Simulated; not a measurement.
Reference: C (Fd-3m), PBE, rigid bands (plane waves, PAW, scalar-relativistic); axes and stresses refer to this cell.

```
CELL_PARAMETERS angstrom
      0.00000     1.77690     1.77690
      1.77690     0.00000     1.77690
      1.77690     1.77690     0.00000
ATOMIC_POSITIONS crystal
  C  0.00000 0.00000 0.00000
  C  0.25000 0.25000 0.25000
```

- band gap: 4.16 eV
- hole conductivity mass: 0.49 mₑ
- Seebeck coefficient, p-type 1e19 cm⁻³: 335 μV/K

| Change | band gap | hole conductivity mass | Seebeck coefficient, p-type 1e19 cm⁻³ |
|---|---|---|---|
| biaxial stress in (001) of -11 GPa (compression positive) | 3.81 eV | 0.44 mₑ | ___ |
| biaxial stress in (001) of -22 GPa (compression positive) | 3.45 eV | ___ | 188 μV/K |
| biaxial stress in (001) of 22 GPa (compression positive) | 3.93 eV | ___ | 276 μV/K |
| biaxial stress in (111) of 22 GPa (compression positive) | 4.18 eV | 0.47 mₑ | 302 μV/K |
| uniaxial stress along [001] of -55 GPa (compression positive) | 3.33 eV | 0.39 mₑ | 281 μV/K |
| uniaxial stress along [110] of -33 GPa (compression positive) | ___ | 0.41 mₑ | 200 μV/K |

### Question
Complete the blanks.

### Answer

- biaxial stress in (001) of -11 GPa (compression positive), Seebeck coefficient, p-type 1e19 cm⁻³: 220 μV/K
- biaxial stress in (001) of -22 GPa (compression positive), hole conductivity mass: 0.39 mₑ
- biaxial stress in (001) of 22 GPa (compression positive), hole conductivity mass: 0.42 mₑ
- uniaxial stress along [110] of -33 GPa (compression positive), band gap: 3.53 eV

Masses are for dilute carriers at 300 K, harmonic means over directions unless an axis is named. Seebeck coefficients are for the stated density at 300 K, with one relaxation time for all states and whether or not that doping can be reached. Spin-orbit coupling is left out unless a row names it. Stresses and pressures are the targets of the relaxation.  The structure type is held under load, also where the real crystal would transform.
